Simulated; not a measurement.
## Thickness series in CdI2

Start from CdI2 in the CdI2 type structure (space group P-3m1, No. 164; a = 4.152 Å, c = 6.551 Å; layered, stacked along the Cartesian z axis).

Free-standing slabs (3 atom(s) a layer) normal to the stacking axis with 15 Å of vacuum; in-plane cell relaxed.

Computed with PBEsol-D3(BJ), scalar-relativistic without spin-orbit coupling.

| change | gap character | band gap | smallest direct gap | in-plane lattice parameter a | thickness between the outermost nuclei |
|---|---|---|---|---|---|
| base | – | 2.17 eV | 2.56 eV | 4.152 Å | – |
| 2 layers | indirect, Γ → M | 2.27 eV | 2.48 eV | 4.152 Å | 10.01 Å |
| 3 layers | indirect, k = (0, 0.111, 0) in the run's primitive reciprocal basis → M | 2.26 eV | 2.44 eV | 4.153 Å | 16.58 Å |
| 4 layers | indirect, k = (0, 0.111, 0) in the run's primitive reciprocal basis → k = (0, 0.444, 0) in the run's primitive reciprocal basis | 2.24 eV | 2.40 eV | 4.152 Å | 23.12 Å |

The base row is the bulk crystal. Its direct gap joins states at the same k in all three directions, a slab's only at the same in-plane k, so the slabs' direct gaps need not approach the bulk value. Band edges given as k = (…) are points of the 9 × 9 in-plane mesh, so their positions are rough.

Spin-orbit coupling, missing from the scalar runs, can matter with I. Stability against distortions was not tested.
